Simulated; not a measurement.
```yaml
crystal:
  lattice:
    - [3.86787, 0.00000, 0.00000]
    - [-1.93394, 3.34968, 0.00000]
    - [0.00000, 0.00000, 49.40831]
  atoms:
    - { symbol: Si, position: [0.00000, 0.00000, 0.99827] }
    - { symbol: Si, position: [0.00000, 0.00000, 0.04612] }
    - { symbol: Si, position: [0.33333, 0.66667, 0.06206] }
    - { symbol: Si, position: [0.33333, 0.66667, 0.11001] }
    - { symbol: Si, position: [0.66667, 0.33333, 0.12594] }
    - { symbol: Si, position: [0.66667, 0.33333, 0.17387] }
    - { symbol: Si, position: [0.00000, 0.00000, 0.18980] }
    - { symbol: Si, position: [0.00000, 0.00000, 0.23773] }
    - { symbol: Si, position: [0.33333, 0.66667, 0.25366] }
    - { symbol: Si, position: [0.33333, 0.66667, 0.30161] }
    - { symbol: Si, position: [0.66667, 0.33333, 0.31755] }
    - { symbol: Si, position: [0.66667, 0.33333, 0.36540] }
    - { symbol: Ge, position: [0.00000, 0.00000, 0.38240] }
    - { symbol: Ge, position: [0.00000, 0.00000, 0.43260] }
    - { symbol: Ge, position: [0.33333, 0.66667, 0.45099] }
    - { symbol: Ge, position: [0.33333, 0.66667, 0.50109] }
    - { symbol: Ge, position: [0.66667, 0.33333, 0.51954] }
    - { symbol: Ge, position: [0.66667, 0.33333, 0.56968] }
    - { symbol: Ge, position: [0.00000, 0.00000, 0.58815] }
    - { symbol: Ge, position: [0.00000, 0.00000, 0.63829] }
    - { symbol: Ge, position: [0.33333, 0.66667, 0.65677] }
    - { symbol: Ge, position: [0.33333, 0.66667, 0.70690] }
    - { symbol: Ge, position: [0.66667, 0.33333, 0.72538] }
    - { symbol: Ge, position: [0.66667, 0.33333, 0.77552] }
    - { symbol: Ge, position: [0.00000, 0.00000, 0.79399] }
    - { symbol: Ge, position: [0.00000, 0.00000, 0.84413] }
    - { symbol: Ge, position: [0.33333, 0.66667, 0.86257] }
    - { symbol: Ge, position: [0.33333, 0.66667, 0.91268] }
    - { symbol: Ge, position: [0.66667, 0.33333, 0.93106] }
    - { symbol: Ge, position: [0.66667, 0.33333, 0.98127] }
```

These are PBE (plane waves to 420 eV, PAW) values and carry that method's errors. Spin–orbit coupling is left out; PBE gaps are too small against experiment. Its k-point mesh 9×9×1, Fermi–Dirac width 0.01 eV.

This cell holds two materials in layers. Name them, and give its gap.

A (111) superlattice of 6 double layers of Si and 9 of Ge (both in the zinc blende type), in-plane lattice that of Si; the cell holds Si12Ge18.
- strain of bulk Ge held on this lattice, in plane and along the normal = -5.05 %, then +1.95 %
- PBE gap of the superlattice over the mesh and listed points off it = under 0.05 eV, a closing that PBE's small gaps can cause
